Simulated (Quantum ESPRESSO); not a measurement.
Quantum ESPRESSO run on CsBr (cubic CsCl type, lowered to P4mm at the start by moving one atom; 2 atoms in the cell): relaxation of the atoms.

Level of theory: PBE, GBRV 1.5 ultrasoft (PBE) pseudopotentials (plane waves; Quantum ESPRESSO 7.5).

This input was run:

```fortran
&CONTROL
    calculation = 'relax'
    prefix = 'pwscf'
    outdir = './tmp/'
    pseudo_dir = './'
    verbosity = 'high'
    forc_conv_thr = 7.8e-04
/
&SYSTEM
    ibrav = 0
    nat = 2
    ntyp = 2
    ecutwfc = 40
    ecutrho = 200
    occupations = 'smearing'
    smearing = 'fd'
    degauss = 0.00147
/
&ELECTRONS
    conv_thr = 1.0e-11
    mixing_beta = 0.3
/
&IONS
/
ATOMIC_SPECIES
Cs   132.9055  cs_pbe_v1.uspp.F.UPF
Br    79.9040  br_pbe_v1.4.uspp.F.UPF
ATOMIC_POSITIONS {angstrom}
Cs    0.0000000000    0.0000000000    0.1500011156
Br    2.1342750000    2.1342750000    2.1342750000
K_POINTS {automatic}
6 6 6  0 0 0
CELL_PARAMETERS {angstrom}
   4.2685500000     0.0000000000     0.0000000000
   0.0000000000     4.2685500000     0.0000000000
   0.0000000000     0.0000000000     4.2685500000
```

Log, with long lists cut:

```
     Self-consistent Calculation

     iteration #  1     ecut=    40.00 Ry     beta= 0.30

---- Real-time Memory Report at c_bands before calling an iterative solver
           126 MiB given to the printing process from OS
            41 MiB allocation reported by mallinfo(arena+hblkhd)
------------------

     Threshold (ethr) on eigenvalues was too large:
     Diagonalizing with lowered threshold

---- Real-time Memory Report at c_bands before calling an iterative solver
           146 MiB given to the printing process from OS
            46 MiB allocation reported by mallinfo(arena+hblkhd)
------------------

   [... lines left out ...]

---- Real-time Memory Report at c_bands before calling an iterative solver
           153 MiB given to the printing process from OS
            55 MiB allocation reported by mallinfo(arena+hblkhd)
------------------

     total energy              =    -110.17017605 Ry
     estimated scf accuracy    <          3.2E-11 Ry

     iteration # 12     ecut=    40.00 Ry     beta= 0.30

---- Real-time Memory Report at c_bands before calling an iterative solver
           153 MiB given to the printing process from OS
            55 MiB allocation reported by mallinfo(arena+hblkhd)
------------------
     End of self-consistent calculation

     the Fermi energy is     5.4042 ev

!    total energy              =    -110.17017605 Ry
     estimated scf accuracy    <          2.1E-12 Ry
     smearing contrib. (-TS)   =       0.00000000 Ry
     internal energy E=F+TS    =    -110.17017605 Ry

     convergence has been achieved in  12 iterations

     Forces acting on atoms (cartesian axes, Ry/au):

     atom    1 type  1   force =     0.00000000    0.00000000   -0.00546089
     atom    2 type  2   force =     0.00000000    0.00000000    0.00546089

     Total force =     0.007723     Total SCF correction =     0.000000

     BFGS Geometry Optimization
     Energy error            =      6.0E-05 Ry
     Gradient error          =      5.5E-03 Ry/Bohr

     number of scf cycles    =   1
     number of bfgs steps    =   0

   [... lines left out ...]
     the Fermi energy is     5.2999 ev
!    total energy              =    -110.17094755 Ry
     Total force =     0.000001     Total SCF correction =     0.000000
     bfgs converged in   9 scf cycles and   8 bfgs steps
   [... lines left out ...]
     (criteria: energy <  1.0E-04 Ry, force <  7.8E-04 Ry/Bohr)

     End of BFGS Geometry Optimization

     Final energy             =    -110.1709475538 Ry

     File ./tmp/pwscf.bfgs deleted, as requested
Begin final coordinates

ATOMIC_POSITIONS (angstrom)
Cs               0.0000000000        0.0000000000        0.0749167766
Br               2.1342750000        2.1342750000        2.2093593390
End final coordinates

   JOB DONE.
```

The run converged.  The full log also holds: “c_bands:  1 eigenvalues not converged”. The full log also holds: “WARNING: bfgs curvature condition failed, Theta= 0.833”.

Summary of the result:
* **Free energy E − TS**: -1498.9521 eV
* **Top of the valence band (on the code's own zero)**: 3.22 eV
* **Gap on the k-point mesh**: 4.58 eV
* **Relaxation steps**: 8

The starting cell has typed, rounded lattice constants, without a prior relaxation at this level. Its lattice was rescaled by up to half a per cent. For this run, on top of that: one atom moved by 0.15 angstrom. The atoms return to the cubic CsCl-type arrangement, shifted as a whole along z; the cell was held fixed.

Cost on one core of a shared machine: roughly 3 min.
